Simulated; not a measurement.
**Band gap of MgIn₂O₄ (model structure, started from the defect chalcopyrite type, I-4, No. 82, 7 atoms in the cell) at several levels of theory**

No measured value is used here.

| level (code) | value (eV) | cell (Å³/atom) |
|---|---|---|
| LDA | 1.42 | 15.53 |
| PBEsol+SOC | 1.40 (indirect) | 16.09 |
| dielectric-dependent PBEsol hybrid | 3.72 | 16.09 |
| HSE06+SOC | (withheld) | 16.09 |
| PBE0 | 3.73 | 16.09 |

What belongs in the gaps?


- HSE06+SOC, value (eV): 3.01

Computed values are for a static lattice. Levels without +SOC have no spin–orbit coupling; where heavier elements are present it shifts gaps, mostly down, and can invert bands.  The dielectric-dependent PBEsol hybrid took an exact-exchange fraction of 0.259 (1/ε∞ as computed). Values are at the PBEsol cell; LDA at the level's own equilibrium cell. Cutoffs and k meshes differ between the levels. The program's density-functional and Hartree–Fock values are scalar-relativistic unless marked +SOC, with PAW data made under PBE.

A model structure was made by putting elements into a prototype or built by hand; it is no filed structure, need not be a known phase, and can be a saddle point held by its symmetry.
